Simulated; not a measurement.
Consider the formation energy of Ta2ZnN (P6₃/mmc) from the elements. Reaction: Zn (hcp) + 2 Ta (bcc) + 1/2 N2 (gas) → Ta2ZnN (P6₃/mmc). Negative: the products are lower in energy. The value is per atom of the solid.

Ta2ZnN (P6₃/mmc), 8 atoms in the cell; this is a structure built by hand that this text hasn't matched to a measured one, k-point mesh 18×18×4 on the run's own vectors.
```
CELL_PARAMETERS angstrom
      3.08404     0.00000     0.00000
     -1.54202     2.67085     0.00000
      0.00000     0.00000    13.73189
ATOMIC_POSITIONS crystal
  Zn 0.33333 0.66667 0.75000
  Zn 0.66667 0.33333 0.25000
  Ta 0.33333 0.66667 0.08932
  Ta 0.66667 0.33333 0.58932
  Ta 0.66667 0.33333 0.91068
  Ta 0.33333 0.66667 0.41068
  N  0.00000 0.00000 0.00000
  N  0.00000 0.00000 0.50000
```

Zn (hcp, P6₃/mmc), 2 atoms in the cell, k-point mesh 30×30×12 on the run's own vectors. Conventional cell: a = b = 2.6474 Å, c = 5.0189 Å, α = β = 90.00°, γ = 120.00°.

Ta (bcc, Im-3m), 1 atom in the cell, k-point mesh 26×26×26 on the run's own vectors. Conventional cell: a = 3.320 Å, b = 3.320 Å, c = 3.320 Å, α = 90.00°, β = 90.00°, γ = 90.00°.

An isolated N2 molecule (singlet) in a box of 11 × 11 × 13 Å.

All numbers come from an electronic-structure code, plane waves with PAW, the program's default PAW set, cutoff 420 eV. The structures are at rest with PBE. Neutral cells; Fermi-Dirac smearing of at most 0.10 eV in the solids, energies taken to zero width. A dispersion term (D3(BJ), or D4 for r2SCAN) was computed beside these levels and is taken off wherever the name lacks it. Nuclei at rest; no vibrational terms. Cells are local rest points, mostly with their start's symmetry. Spin-orbit coupling is left out.

**Question.** What is the computed value (PBE)?

**Answer.** -0.48 eV/atom, for Zn (hcp) + 2 Ta (bcc) + 1/2 N2 (gas) → Ta2ZnN (P6₃/mmc).
